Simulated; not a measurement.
Consider a periodic stack without vacuum, hcp Y (0 0 1) on tetragonal PbTiO3 (1 0 1) (film strained to the substrate, started from cuts of the bulks and a machine-learned relaxation; slabs Pb5Ti5O15 and Y8, which can lie off the formulas): substrate slab Pb5Ti5O15, film Y8, surface cells [[0, 1], [-1, 0]] and [[-1, 1], [-1, -1]], film strained by -3.2 and +5.0 %, outermost planes PbTi/O and Y/Y as cut, which need not be the usual terminations and can put a slab off its formula. Its start:

```xyz
33
Lattice="6.1315 0.0000 -0.0795 0.0000 3.8390 -0.0135 0.6638 0.2219 26.8891" Properties=species:S:1:pos:R:3 pbc="T T T"
Pb     4.8136     3.8514     0.1943
Ti     1.5921     1.8804     2.0827
O      3.1182     1.9102     3.2972
O      0.2192     1.9032     3.3268
O      1.6863     3.8398     1.5668
Pb     1.3427     3.8231     4.5902
Ti     4.5981     1.9075     4.3082
O      1.0018     1.9091     6.4142
O      3.9290     1.9093     6.2248
O      5.0757     3.8246     4.6779
Pb     5.1937     3.8328     7.2009
Ti     2.4071     1.9125     7.4770
O      4.7955     1.9216     9.2839
O      1.6656     1.9209     9.3183
O      2.7946     3.8341     7.7779
Pb     2.9146     3.8409    10.2899
Ti     6.1549     1.9249    10.3928
O      2.4743     1.9386    12.4575
O      5.3864     1.9351    12.1739
O      6.5949     3.8453    10.6940
Pb     6.8543     3.8481    13.1317
Ti     3.9194     1.9467    13.4590
O      5.8624     1.9753    16.7722
O      3.3646     1.9642    15.4208
O      4.3234     3.8706    13.8053
Y      1.8707     2.0039    17.0315
Y      4.6455     0.0573    16.0288
Y      5.1878     2.0441    18.9471
Y      2.2318     0.1214    19.9600
Y      2.3794     2.0705    22.8973
Y      5.4021     0.1731    21.8238
Y      5.4703     2.1347    24.7128
Y      2.4037     0.1759    26.1314
```

The start was prepared with a machine-learned potential, and the result is one local minimum, with the in-plane cell held and forces under 0.04 eV/Å; the film can end far from its bulk form.

These are PBE (plane waves to 420 eV, PAW) values and carry that method's errors. No spin–orbit coupling; the runs are not spin-polarised. Its k-point mesh 5×8×1, Fermi–Dirac width 0.05 eV.

Predict the relaxed interface. Heights count as negative where the outermost atoms of the two slabs overlap along the normal.


```
Quantity                                                                                    Value
-------------------------------------------------------------------------------  ----------------
period                                                                                    27.19 Å
heights between the nearest atoms of the two slabs at the two interfaces         -1.12 and 1.13 Å
O–Y contacts across the interfaces within 1.22 times the sum of covalent radii     9, mean 2.29 Å
Pb–Y contacts across the interfaces within 1.22 times the sum of covalent radii    7, mean 3.35 Å
Ti–Y contacts across the interfaces within 1.22 times the sum of covalent radii    5, mean 3.52 Å
```
